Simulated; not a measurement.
Base system: HgSe in the zinc blende structure (space group F-43m, No. 216).

```yaml
crystal:
  lattice:
    - [0.00000, 3.12999, 3.12999]
    - [3.12999, 0.00000, 3.12999]
    - [3.12999, 3.12999, 0.00000]
  atoms:
    - { symbol: Se, position: [0.75000, 0.75000, 0.75000] }
    - { symbol: Hg, position: [0.00000, 0.00000, 0.00000] }
```

The other end (x = 1) is CdSe in the zinc blende structure (space group F-43m, No. 216): 29.74 Å³/atom, gap 0.49 eV.

Calculations: PBE (plane waves to 420 eV, PAW, without spin-orbit coupling).

Base values:

| Quantity | Result |
|---|---|
| Volume per atom | 30.66 Å³ |

It is then changed as follows: Cd replaces 75.0 % of the Hg, ordered in a cell of 8 atoms (starting symmetry P-43m) and fully relaxed.

Tabulated Pauling electronegativity and covalent radius: Hg 2.00, 1.32 Å; Cd 1.69, 1.44 Å.

Starting cell:

```xyz
8
Lattice="-6.2124 0.0000 0.0000 0.0000 -6.2124 0.0000 0.0000 0.0000 6.2124" Properties=species:S:1:pos:R:3 pbc="T T T"
Se    -1.5531    -1.5531     4.6593
Se    -4.6593    -1.5531     1.5531
Se    -1.5531    -4.6593     1.5531
Se    -4.6593    -4.6593     4.6593
Cd     0.0000     0.0000     0.0000
Cd    -3.1062    -6.2124     3.1062
Cd    -6.2124    -3.1062     3.1062
Hg    -3.1062    -3.1062     0.0000
```

Problem. Estimate the effect on the volume per atom and mean first-shell distances.

Solution. The volume per atom drops by 0.685 Å³ to 29.98 Å³; the mean first-shell distances is Hg–Se 2.710 Å (end compound 2.711 Å), Cd–Se 2.684 Å (end compound 2.683 Å).

These are small ordered cells, not random alloys; other orderings at the same x differ. Spin-orbit coupling, missing from the scalar runs, can matter with Hg. Stability against distortions was not tested. All final runs are without spin polarisation.

The program is a first-principles code.
